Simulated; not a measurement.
Results of LDA (PAW) for rutile ZnF2.

Run with plane-wave cutoff 520 eV, 8×8×12 k mesh (along the axes of the cell as run), Fermi–Dirac smearing 0.01 eV, scalar-relativistic PAW data made under PBE.

Cell (measured lattice):

```cif
data_F4Zn2
_chemical_formula_sum 'Zn2 F4'
_space_group_name_H-M_alt 'P42/mnm'
_space_group_IT_number 136
_space_group_name_Hall '-P 4n 2n'
_cell_length_a 4.70400
_cell_length_b 4.70400
_cell_length_c 3.13400
_cell_angle_alpha 90.000
_cell_angle_beta 90.000
_cell_angle_gamma 90.000
loop_
_atom_site_label
_atom_site_type_symbol
_atom_site_symmetry_multiplicity
_atom_site_Wyckoff_symbol
_atom_site_fract_x
_atom_site_fract_y
_atom_site_fract_z
_atom_site_occupancy
Zn1 Zn 2 a 0.00000 0.00000 0.00000 1
F1 F 4 f 0.30240 0.30240 0.00000 1
```

Question: Give the computed band gap.

Answer: 
band gap: 3.34 eV (direct)

Measured, for comparison: band gap 7.5 ± 0.5 eV (temperature not stated, midpoint of the printed range; as tabulated in Kurzydłowski et al. (2020), arXiv:1912.01850). Computed (rounded) less measured: band gap not scored (a reference that its source doubts or gives as a wide range).

Note: cell and atoms aren't relaxed at this level (largest force component 0.08 eV/Å, pressure -5.7 GPa).

The computed numbers hold no vibrational or temperature effects.

It cost about 30 core-seconds (a rough figure) of CPU time.

The program is a first-principles code.
